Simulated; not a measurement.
## PbO: response to strain

The reference is PbO (space group P4/nmm, No. 129).

```
CELL_PARAMETERS angstrom
      3.96959     0.00000     0.00000
      0.00000     3.96959     0.00000
      0.00000     0.00000     4.70543
ATOMIC_POSITIONS crystal
  Pb 0.50000 0.00000 0.74936
  Pb 0.00000 0.50000 0.25064
  O  0.50000 0.50000 0.00000
  O  0.00000 0.00000 0.00000
```

Cartesian axes are those of the cell as printed.

Strains are applied to the cell and any free atomic positions relax; under biaxial strain the out-of-plane vector relaxes too.

Calculations: plane-wave PAW DFT at the PBEsol-D3(BJ) level (unnamed code 420 eV), without spin-orbit coupling.

```json
[
 {"biaxial strain, plane normal [001], relaxed out of plane (%)": "-3", "out-of-plane strain (%)": "4.60"},
 {"biaxial strain, plane normal [001], relaxed out of plane (%)": "-2.4", "out-of-plane strain (%)": "3.70"},
 {"biaxial strain, plane normal [001], relaxed out of plane (%)": "-1.8", "out-of-plane strain (%)": "2.79"},
 {"biaxial strain, plane normal [001], relaxed out of plane (%)": "-1.2", "out-of-plane strain (%)": "?"},
 {"biaxial strain, plane normal [001], relaxed out of plane (%)": "-0.6", "out-of-plane strain (%)": "0.92"},
 {"biaxial strain, plane normal [001], relaxed out of plane (%)": "0", "out-of-plane strain (%)": "0.00"}
]
```

Fit ε⊥ = −νε + γε² (strains in %) to the rows shown and predict the withheld row.

Least squares on the printed values gives ν = 1.56 (the biaxial Poisson response) and γ = -0.009 (largest residual 0.01 %); this predicts 1.86 %, and the run gives 1.87 %, in agreement.

No phonon test of stability was made.
